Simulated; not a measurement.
The parent structure is MoS2 (space group R3m, No. 160; a = 3.175 Å, c = 18.586 Å (hexagonal axes); layered, stacked along the Cartesian z axis).

Calculations: unnamed code, r2SCAN+rVV10, PAW, cutoff 500 eV, spin-orbit coupling left out, earlier PAW set.

Carriers are added at fixed cell with a uniform background; the Fermi–Dirac width is that of 300 K.

One change was made to it. Results:

```json
[
 {"quantity": "gap between the host's bands", "base": "1.02 eV", "after": "0.98 eV"},
 {"quantity": "Fermi level relative to the doped band's edge (positive inside the band; to 0.05 eV)", "base": "–", "after": "+0.40 eV"},
 {"quantity": "gap character", "base": "indirect, T → k = (0.143, 0.476, -0.191) in the run's primitive reciprocal basis", "after": "indirect, T → Γ–S₀ (50 % along)"}
]
```

Problem. Which of these changes matches the shifts?
A. holes 5.0×10^21 cm⁻³
B. holes 2.0×10^21 cm⁻³
C. electrons 7.0×10^21 cm⁻³
D. electrons 2.0×10^21 cm⁻³

Solution. C, electrons 7.0×10^21 cm⁻³. For comparison, the Fermi level from band edge in the other runs: electrons 2.0×10^21 cm⁻³ gives +0.15 eV; holes 5.0×10^21 cm⁻³ gives +0.95 eV; holes 2.0×10^21 cm⁻³ gives +0.70 eV.

Charged cell with a jellium background: band edges are those of the host's band count, energies are not comparable with the neutral cell, and many-body gap narrowing is missing. No phonon test of stability was made.
